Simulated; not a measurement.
Worked example: self-consistent single point of a (110) slab of SiRu (cut from a parent of space group no. 221; 10 atoms in the cell) in the unnamed code.

Method of the run: LDA (PW92), default PAW files made with PBE (plane waves; the unnamed code).

```
CELL_PARAMETERS angstrom
      2.90154     0.00000     0.00000
      0.00000     4.10340     0.00000
      0.00000     0.00000    22.20679
ATOMIC_POSITIONS crystal
  Si 0.50000 0.25000 0.31522
  Ru 0.00000 0.75000 0.31522
  Si 0.50000 0.75000 0.40761
  Ru 0.00000 0.25000 0.40761
  Si 0.50000 0.25000 0.50000
  Ru 0.00000 0.75000 0.50000
  Si 0.50000 0.75000 0.59239
  Ru 0.00000 0.25000 0.59239
  Si 0.50000 0.25000 0.68478
  Ru 0.00000 0.75000 0.68478
```

Reference input (self-consistent single point, DFT, LDA (PW92), plane waves, default PAW files made with PBE): basis.ecutwfc = 420 eV; kpoints.mp_grid.grid = 7 5 1; hamiltonian.xc = lda; hamiltonian.pseudopotentials = {kind: paw} (the program's default PAW files); scf.occupations.method = fermi_dirac; scf.occupations.width = 0.1 eV. This run's input differs from it in these lines:

Unnamed-code input:
```diff
@@ -20,3 +20,3 @@
   mp_grid:
-    grid: [7, 5, 1]
+    grid: [18, 13, 1]
 hamiltonian:
```

Output, abridged:

```
SCF iter   1: F=—  HF=-31838.606860 eV  |F-HF|=—  |Δ(HF+E_count)|=         —  Δρ=7.26e-3  dr2=3.90e-1  ethr=1.77e-3  ⟨swp⟩=11.1  Hψ=23596  notcnv=0  defer=2
all-band conjugate gradients solve this SCF's bands
preconditioner: auto → LDOS
SCF iter   2: F=—  HF=-31838.617667 eV  |F-HF|=—  |Δ(HF+E_count)|=   1.08e-2  Δρ=7.26e-3  dr2=3.03e-1  ethr=3.90e-4  ⟨swp⟩=2.8  Hψ=7427  notcnv=0  defer=2
   [... lines left out ...]
SCF iter   5: F=—  HF=-31838.571560 eV  |F-HF|=—  |Δ(HF+E_count)|=   1.35e-5  Δρ=1.14e-4  dr2=5.00e-5  ethr=2.98e-7  ⟨swp⟩=2.6  Hψ=7464  notcnv=0  defer=2
SCF iter   6: F=—  HF=-31838.571599 eV  |F-HF|=—  |Δ(HF+E_count)|=   3.89e-5  Δρ=2.96e-5  dr2=4.67e-6  ethr=5.00e-8  ⟨swp⟩=2.3  Hψ=6851  notcnv=0  defer=1
SCF iter   7: F=—  HF=-31838.571600 eV  |F-HF|=—  |Δ(HF+E_count)|=   3.55e-7  Δρ=1.55e-5  dr2=1.07e-6  ethr=4.67e-9  ⟨swp⟩=3.1  Hψ=8740  notcnv=0  defer=1
SCF iter   8: F=-31838.571600 eV  HF=-31838.571600 eV  |F-HF|=7.47e-9  |Δ(HF+E_count)|=   5.33e-8  Δρ=4.02e-6  dr2=8.54e-8  ethr=1.00e-10  ⟨swp⟩=9.8  Hψ=23276  notcnv=0
SCF 1 converged in 8 iterations: F = -31838.571600 eV  dr2 = 8.54e-8
Free energy (F): -31838.571600 eV
Internal energy: -31838.456929 eV  (E = F + TS)
E sigma→0 (E₀):  -31838.514264 eV
Entropy (-TS):   -0.114671 eV (-11.467 meV/atom)
Fermi energy:    6.233992 eV
--- Forces (eV/Å), atoms counted from 1 ---
  atom   1  Si     0.00000000     0.00000000    -0.59144918
  atom   2  Ru     0.00000000     0.00000000     1.39950777
  atom   3  Si     0.00000000     0.00000000    -1.06551943
  atom   4  Ru     0.00000000     0.00000000     0.49578915
  atom   5  Si    -0.00000000     0.00000000     0.00000000
  atom   6  Ru     0.00000000     0.00000000     0.00000000
  atom   7  Si     0.00000000     0.00000000     1.06551943
  atom   8  Ru     0.00000000     0.00000000    -0.49578915
  atom   9  Si     0.00000000     0.00000000     0.59144918
  atom  10  Ru     0.00000000     0.00000000    -1.39950777
--- Stress (GPa, compression-positive) ---
       -5.431356       0.000000       0.000000
        0.000000      -6.816854       0.000000
        0.000000       0.000000      -2.599532
  P = ⅓ Tr σ = -4.9492 GPa (-49.492 kbar)
  The stress holds the Pulay correction. Without it, at fixed plane waves, as pw.x and ABINIT print it: P = -4.9696 GPa
```

The run converged in 8 iterations. Against the reference run the free energy goes down by 1.3 meV/atom and the largest force goes from 1.349 to 1.400 eV/Å.

The starting cell comes from a database of computed structures (which also holds hypothetical and non-ambient phases and stackings), without a prior relaxation at this level. The slab is cut from that crystal, and its faces are unrelaxed. Its lattice was rescaled by up to half a per cent. Spin polarisation is off. Forces in this geometry exceed 1 eV/Å.

Cost on one core of a shared machine: roughly 70 s.
